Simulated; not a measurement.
The starting structures come from a database of crystals and need not be the phases stable at ambient conditions.

 Where the default PAW files enter, the runs use the earlier of the program's two default sets.

# Evanescent states of AlP (P6_3mc, wurtzite, not sure to be the ambient phase, 4 atoms a cell, 20.5 Å³ an atom) along the normal of (100)

Method: PBEsol (plane waves, PAW).

No gap correction and no spin-orbit coupling; mid-gap values are interpolated between computed energies.

Energies count from the valence-band top; κ is the least over a 8×6 mesh across the current.

```
E (eV)  κ (1/Å)  where
------  -------  -----
0.05      0.048      Γ
0.15      0.081      Γ
0.25      0.103      Γ
0.35      0.120      Γ
0.45        ___      Γ
0.55        ___      Γ
0.65        ___      Γ
0.75        ___      Γ
0.85        ___      Γ
0.95        ___      Γ
1.05        ___  off Γ
1.15        ___  off Γ
1.25        ___  off Γ
1.35        ___  off Γ
1.45      0.125  off Γ
1.55      0.108  off Γ
1.65      0.087  off Γ
1.75      0.058  off Γ
```

### Question
What belongs in the gaps?

### Answer

- 0.45, κ (1/Å): 0.134
- 0.55, κ (1/Å): 0.146
- 0.65, κ (1/Å): 0.158
- 0.75, κ (1/Å): 0.168
- 0.85, κ (1/Å): 0.172
- 0.95, κ (1/Å): 0.174
- 1.05, κ (1/Å): 0.172
- 1.15, κ (1/Å): 0.162
- 1.25, κ (1/Å): 0.151
- 1.35, κ (1/Å): 0.139
